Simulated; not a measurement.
A 257-atom cell of B on the Si site + 1 H in 4H silicon carbide, charge 0, off equilibrium (a step of a relaxation). All values below come from PBE, PAW (plane waves to 420 eV). Γ-point k-points, no spin polarisation. The relaxation began from host sites, with small random moves. Other starts of this defect can end lower.

```
257
Lattice="12.376 0.000 0.000 0.000 10.718 0.000 0.000 0.000 20.259" Properties=species:S:1:pos:R:3 pbc="T T T"
B      0.000    -0.400     5.213
Si     0.000    -0.008    10.120
Si     0.000     1.774     2.461
Si     0.000     3.564     7.591
Si     1.530     0.863     7.548
Si     1.598     2.711     5.079
Si     1.544     2.665    10.115
Si     1.562     4.468     2.530
C      0.001    -0.004     1.885
C      0.000    -0.041     6.818
C      0.002     2.173     4.272
C      0.000     3.564     9.495
C      1.536     0.878     9.471
C      1.560     2.679     1.874
C      1.547     2.668     6.961
C      1.584     4.504     4.450
Si     0.000    -0.001    15.191
Si     0.000    -0.004    20.249
Si     0.000     1.780    12.655
Si     0.000     3.573    17.722
Si     1.548     0.892    17.724
Si     1.547     2.678    15.191
Si     1.555     2.682    20.244
Si     1.547     4.458    12.657
C      0.000    -0.006    12.021
C      0.000    -0.001    17.090
C      0.000     1.785    14.562
C      0.000     3.571    19.626
C      1.548     0.890    19.628
C      1.547     2.671    12.018
C      1.548     2.679    17.090
C      1.547     4.464    14.564
Si     0.000     5.366     5.074
Si     0.000     5.350    10.129
Si     0.001     7.139     2.538
Si     0.000     8.918     7.585
Si     1.550     6.242     7.603
Si     1.535     8.044     5.075
Si     1.548     8.031    10.125
Si     1.510     9.830     2.575
C      0.001     5.352     1.905
C      0.000     5.353     6.969
C      0.000     7.140     4.443
C      0.000     8.927     9.493
C      1.548     6.243     9.505
C      1.542     8.044     1.913
C      1.550     8.024     6.970
C      1.412     9.872     4.507
Si     0.000     5.357    15.191
Si     0.000     5.356    20.261
Si     0.000     7.140    12.659
Si     0.000     8.930    17.726
Si     1.547     6.253    17.728
Si     1.547     8.038    15.193
Si     1.546     8.040    20.267
Si     1.547     9.821    12.657
C      0.000     5.352    12.027
C      0.000     5.360    17.091
C      0.000     7.144    14.565
C      0.000     8.929    19.631
C      1.546     6.253    19.636
C      1.546     8.034    12.025
C      1.548     8.039    17.093
C      1.548     9.824    14.564
Si     3.045     0.000     5.077
Si     3.088    -0.006    10.117
Si     3.092     1.785     2.533
Si     3.096     3.566     7.599
Si     4.641     0.890     7.595
Si     4.644     2.684     5.065
Si     4.641     2.673    10.128
Si     4.643     4.470     2.534
C      3.078    -0.009     1.925
C      3.098    -0.008     6.965
C      3.098     1.783     4.440
C      3.094     3.564     9.501
C      4.640     0.887     9.500
C      4.641     2.680     1.902
C      4.642     2.677     6.963
C      4.641     4.476     4.439
Si     3.094    -0.001    15.192
Si     3.086    -0.006    20.272
Si     3.094     1.781    12.657
Si     3.096     3.574    17.722
Si     4.640     0.891    17.731
Si     4.641     2.677    15.193
Si     4.641     2.679    20.260
Si     4.641     4.461    12.662
C      3.092    -0.004    12.020
C      3.095    -0.001    17.092
C      3.094     1.785    14.564
C      3.099     3.575    19.625
C      4.637     0.888    19.642
C      4.641     2.675    12.027
C      4.642     2.677    17.093
C      4.641     4.465    14.568
Si     3.108     5.391     5.071
Si     3.095     5.351    10.131
Si     3.094     7.155     2.534
Si     3.096     8.924     7.598
Si     4.644     6.250     7.602
Si     4.644     8.054     5.068
Si     4.642     8.033    10.130
Si     4.636     9.826     2.540
C      3.100     5.367     1.897
C      3.099     5.357     6.970
C      3.096     7.178     4.440
C      3.095     8.923     9.501
C      4.642     6.246     9.506
C      4.642     8.042     1.900
C      4.643     8.036     6.967
C      4.623     9.837     4.443
Si     3.094     5.358    15.192
Si     3.096     5.361    20.256
Si     3.094     7.141    12.660
Si     3.093     8.932    17.729
Si     4.642     6.253    17.725
Si     4.641     8.039    15.193
Si     4.642     8.039    20.260
Si     4.640     9.822    12.658
C      3.095     5.353    12.029
C      3.094     5.360    17.091
C      3.094     7.145    14.566
C      3.093     8.930    19.637
C      4.643     6.253    19.631
C      4.641     8.034    12.029
C      4.641     8.040    17.093
C      4.641     9.825    14.565
Si     6.189     0.009     5.066
Si     6.189    -0.005    10.128
Si     6.189     1.789     2.534
Si     6.189     3.570     7.598
Si     7.736     0.890     7.595
Si     7.734     2.683     5.065
Si     7.736     2.673    10.128
Si     7.734     4.469     2.534
C      6.188     0.000     1.907
C      6.189    -0.001     6.964
C      6.188     1.797     4.438
C      6.189     3.566     9.503
C      7.737     0.887     9.500
C      7.737     2.680     1.902
C      7.735     2.677     6.963
C      7.736     4.476     4.439
Si     6.189     0.000    15.194
Si     6.189    -0.002    20.265
Si     6.189     1.782    12.661
Si     6.189     3.571    17.727
Si     7.737     0.891    17.731
Si     7.736     2.677    15.193
Si     7.736     2.679    20.260
Si     7.736     4.461    12.662
C      6.188    -0.004    12.027
C      6.189     0.000    17.096
C      6.189     1.786    14.566
C      6.189     3.570    19.633
C      7.740     0.888    19.642
C      7.736     2.675    12.027
C      7.735     2.677    17.093
C      7.736     4.465    14.568
Si     6.189     5.366     5.066
Si     6.189     5.353    10.132
Si     6.189     7.149     2.533
Si     6.189     8.931     7.600
Si     7.733     6.250     7.602
Si     7.733     8.054     5.068
Si     7.735     8.033    10.130
Si     7.741     9.826     2.540
C      6.189     5.362     1.899
C      6.189     5.357     6.966
C      6.189     7.155     4.440
C      6.189     8.926     9.504
C      7.735     6.246     9.506
C      7.735     8.042     1.900
C      7.734     8.036     6.967
C      7.754     9.836     4.443
Si     6.189     5.358    15.194
Si     6.189     5.359    20.258
Si     6.189     7.142    12.663
Si     6.189     8.932    17.728
Si     7.735     6.253    17.725
Si     7.736     8.039    15.193
Si     7.735     8.039    20.260
Si     7.737     9.822    12.658
C      6.189     5.354    12.030
C      6.189     5.358    17.093
C      6.189     7.145    14.568
C      6.189     8.931    19.633
C      7.734     6.253    19.631
C      7.736     8.034    12.029
C      7.736     8.040    17.093
C      7.736     9.825    14.565
Si     9.331     0.000     5.077
Si     9.289    -0.006    10.117
Si     9.285     1.785     2.533
Si     9.281     3.566     7.599
Si    10.846     0.863     7.548
Si    10.780     2.709     5.079
Si    10.832     2.665    10.115
Si    10.816     4.468     2.530
C      9.299    -0.009     1.925
C      9.279    -0.008     6.965
C      9.279     1.783     4.440
C      9.283     3.564     9.501
C     10.841     0.878     9.471
C     10.818     2.679     1.874
C     10.830     2.667     6.961
C     10.793     4.503     4.450
Si     9.283    -0.001    15.192
Si     9.291    -0.005    20.272
Si     9.284     1.781    12.657
Si     9.281     3.574    17.722
Si    10.829     0.892    17.724
Si    10.830     2.678    15.191
Si    10.822     2.682    20.244
Si    10.830     4.458    12.657
C      9.285    -0.004    12.020
C      9.282    -0.001    17.092
C      9.283     1.785    14.564
C      9.278     3.575    19.624
C     10.829     0.890    19.628
C     10.830     2.671    12.018
C     10.829     2.679    17.090
C     10.830     4.464    14.564
Si     9.269     5.391     5.071
Si     9.282     5.351    10.131
Si     9.283     7.155     2.534
Si     9.281     8.924     7.598
Si    10.827     6.242     7.603
Si    10.842     8.044     5.075
Si    10.829     8.031    10.125
Si    10.866     9.830     2.574
C      9.277     5.367     1.897
C      9.278     5.357     6.969
C      9.281     7.178     4.440
C      9.282     8.923     9.501
C     10.829     6.243     9.505
C     10.835     8.044     1.913
C     10.827     8.024     6.970
C     10.965     9.872     4.506
Si     9.283     5.358    15.192
Si     9.281     5.361    20.256
Si     9.283     7.141    12.660
Si     9.284     8.932    17.729
Si    10.830     6.253    17.728
Si    10.830     8.038    15.193
Si    10.832     8.040    20.267
Si    10.830     9.821    12.657
C      9.282     5.353    12.029
C      9.283     5.360    17.091
C      9.283     7.145    14.566
C      9.284     8.930    19.636
C     10.831     6.253    19.636
C     10.831     8.034    12.025
C     10.829     8.039    17.093
C     10.829     9.824    14.564
H      0.000     3.184     3.838
```

Which atoms (counted from 1) feel the largest forces, and how much energy is released by the end of this relaxation?


| atom | Fx | Fy | Fz | size (eV/Å) |
|---|---|---|---|---|
| C11 | -0.02 | -0.43 | 0.22 | 0.48 |
| B1 | 0.00 | -0.27 | 0.04 | 0.27 |
| H257 | 0.00 | 0.19 | -0.04 | 0.19 |
| C10 | 0.01 | 0.11 | -0.05 | 0.12 |
| C240 | 0.01 | 0.11 | -0.01 | 0.11 |
| C48 | -0.01 | 0.11 | -0.02 | 0.11 |
Relaxation lowers the energy by 0.009 eV.
